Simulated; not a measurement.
AlB2-type YSi2 was calculated with PBE-D3(BJ) (plane waves, PAW).

Run with plane-wave cutoff 520 eV, scalar-relativistic PAW data made under PBE.

Computed at the level's own relaxed cell.

**Question.** What does this level give for the equilibrium lattice constant a and lattice parameter c?

**Answer.** 
- equilibrium lattice constant a = 4.053 Å
- lattice parameter c = 3.890 Å

Note: the relaxation could not lower the start's symmetry, so the cell can be a saddle point above a distorted one.

The computed numbers hold no vibrational or temperature effects.

The result took around 70 core-seconds (rough).
